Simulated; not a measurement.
# Amorphous hafnium silicate (Hf10Si10O40)

The cell was made by melting and quenching with the CHGNet potential and then relaxed with DFT. O atoms were pushed apart under 1.9 Å during the dynamics, to hinder bonds among them. The hot cell started wider than the set density and was brought back towards it in steps. It is the lowest in DFT energy of 2 quenches. It is a model cell: composition and starting density were chosen by hand, and all elements were melted together. No dispersion term was used.

Methods: PBE, scalar-relativistic without spin-orbit coupling; r2SCAN, scalar-relativistic without spin-orbit coupling; HSE06, scalar-relativistic without spin-orbit coupling. Geometry, pressure, stress and energy are those of the PBE run. Its sampling: a 2×2×2 Γ-centred mesh; Fermi-Dirac width 0.02 eV; no spin polarisation. Other functionals are single points at the zone centre (r2SCAN at 500 eV; exact exchange cut at the cell's faces), free to take moments where seeds were set. At PBE the levels at the filled edge of the gap are localised (band-tail or defect states).

The number of atoms in the cell comes out as 60, the density (volume relaxed, without dispersion) is 5.35 g/cm³ and the volume per atom is 14.00 Å³. The pressure on a 2×2×2 Γ-centred mesh is 0.08 GPa, the largest force and stress component on that mesh (the relaxation ran on the zone centre alone) is 0.11 eV/Å and 0.8 GPa and the energy relative to HfSiO4 (I4_1/amd) (lowest mix at this level among the phases computed, not always the ambient ones) comes out as 0.172 eV/atom. The level gap on a 2×2×2 Γ-centred mesh (PBE) is 4.33 eV and the level gap at the zone centre (PBE) is 4.38 eV. The level gap at the zone centre (r2SCAN) comes out as 4.86 eV. The level gap at the zone centre (HSE06) is 6.00 eV.

Bonds are counted up to Hf-Hf 3.34 Å, Hf-Si 2.89 Å, Hf-O 2.64 Å, Si-Si 2.60 Å, Si-O 1.90 Å, O-O 1.58 Å. Two cations that share two anions don't count as bonded, nor two that share one unless they lie closer than Hf-Hf 3.25 Å, Hf-Si 2.81 Å, Si-Si 2.38 Å.

| Quantity | Value |
|---|---|
| Mean coordination of Hf by anions | 5.60 (1 with 4, 3 with 5, 5 with 6, 1 with 7) |
| Mean coordination of Si by anions | 4.00 (10 with 4) |
| Mean coordination of O | 2.40 (24 with 2, 16 with 3) |
| Mean Hf-O bond | 2.109 Å (spread 0.140 Å, 56 counted) |
| Mean Si-O bond | 1.644 Å (spread 0.026 Å, 40 counted) |

Its density started from a set value of 5.40 g/cm³. The simulated quench (nominally 91 K/ps over its main leg) is rapid and tends to freeze in more defects than a deposited or slowly cooled glass has. One small periodic cell is one sample of the glass; other quenches scatter about these values. The volume was free in the relaxation, at fixed shape. Stress components on the final sampling reach 0.8 GPa.
